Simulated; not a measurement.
A calculation on fluorite CoSi2 returned lattice constant a 5.307 Å, bulk modulus 195 GPa, cohesive energy 5.64 eV/atom, formation enthalpy -0.569 eV/atom.

For reference: lattice constant a 5.365 Å (measured, room temperature, no zero-point or thermal correction; as tabulated in Hegde and Bowen (2014), arXiv:1405.1317); formation enthalpy -0.362 ± 0.01 eV/atom (measured, 298 K, copied from a table, unchecked, no zero-point or thermal correction; as tabulated in Wang et al. (2021), doi:10.1038/s41598-021-94550-5).

Problem. Which level of theory produced these numbers?
A) RPBE
B) r²SCAN+rVV10
C) revPBE
D) PBE-D4

Solution. D, PBE-D4

The others give: RPBE 5.390 Å, 171 GPa, 4.70 eV/atom, -0.416 eV/atom; r²SCAN+rVV10 5.307 Å, 200 GPa, 5.29 eV/atom, -0.426 eV/atom; revPBE 5.382 Å, 173 GPa, 4.77 eV/atom, -0.431 eV/atom.

Unless a cell is named, each level is at its own relaxed cell (PBE-D4 12.46, r²SCAN+rVV10 12.46, revPBE 12.99, RPBE 13.05 Å³/atom).

The crystal itself was run without spin with RPBE, r²SCAN+rVV10, revPBE, PBE-D4; a magnetic state was not tried in these runs.

The program's density-functional and Hartree–Fock values are scalar-relativistic unless marked +SOC, with PAW data made under PBE.
